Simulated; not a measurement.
```xyz
28
Lattice="4.3817 0.0000 0.0000 0.0000 6.1948 0.0000 0.0000 0.0000 32.7502" Properties=species:S:1:pos:R:3 pbc="T T T"
Cd     0.0000     0.0484     0.1041
Se     2.1908     1.5789     0.0740
Cd     2.1908     3.1397     2.2563
Se     0.0000     4.6811     2.2741
Cd     0.0000     0.0414     4.4592
Se     2.1908     1.5899     4.4500
Cd     2.1908     3.1356     6.6450
Se     0.0000     4.6838     6.6450
Cd     0.0000     0.0414     8.8308
Se     2.1908     1.5899     8.8400
Cd     2.1908     3.1397    11.0337
Se     0.0000     4.6811    11.0159
Cd     0.0000     0.0484    13.1858
Se     2.1908     1.5789    13.2160
Cd     2.1908     2.9545    15.5084
Te     0.0000     4.6995    15.5704
Cd     0.0000    -0.1306    18.0560
Te     2.1908     1.6078    18.0238
Cd     2.1908     2.9613    20.5169
Te     0.0000     4.6975    20.5370
Cd     0.0000    -0.1226    23.0201
Te     2.1908     1.6100    23.0201
Cd     2.1908     2.9613    25.5233
Te     0.0000     4.6975    25.5032
Cd     0.0000    -0.1306    27.9842
Te     2.1908     1.6078    28.0164
Cd     2.1908     2.9545    30.5318
Te     0.0000     4.6995    30.4698
```

Methods: PBE (plane waves to 420 eV, PAW); r2SCAN (plane waves to 500 eV, PAW); HSE06 (plane waves to 420 eV, PAW). Geometries and values that name no level are of the first. No spin–orbit coupling; with elements this heavy it can move edges by tenths of an eV. Its k-point mesh 6×4×1, Fermi–Dirac width 0.01 eV. HSE06 ran on meshes of its own (4×3×1, 5×3×5, 5×3×4); its edges and gaps are taken over the mesh and over extra points off it, mostly where PBE has its edges.

Question: This cell holds two materials in layers. Name them, and give its gap and band alignment.

Answer: A (110) superlattice of 7 layers of CdSe and 7 of CdTe (both in the zinc blende type), in-plane lattice that of CdSe; the cell holds Cd14Se7Te7 (CdSe held in this type, which need not be the stable form). Offsets are the edge of CdTe less that of CdSe.
```
Property                                                                                          Result
-----------------------------------------------------------------------  -------------------------------
strain of bulk CdTe held on this lattice, in plane and along the normal  -6.36 and -6.39 %, then +6.49 %
PBE gap of the superlattice over the mesh and listed points off it                         under 0.05 eV
HSE06 gap of the superlattice over the mesh and listed points off it                             0.77 eV
r2SCAN gap of the superlattice over the mesh and listed points off it                            0.41 eV
valence offset with the HSE06 line-up                                                           +1.00 eV
conduction offset with the HSE06 line-up                                                        +0.80 eV
valence offset (r2SCAN)                                                                         +0.91 eV
conduction offset (r2SCAN)                                                                      +0.82 eV
alignment (r2SCAN)                                                                   type II (staggered)
```
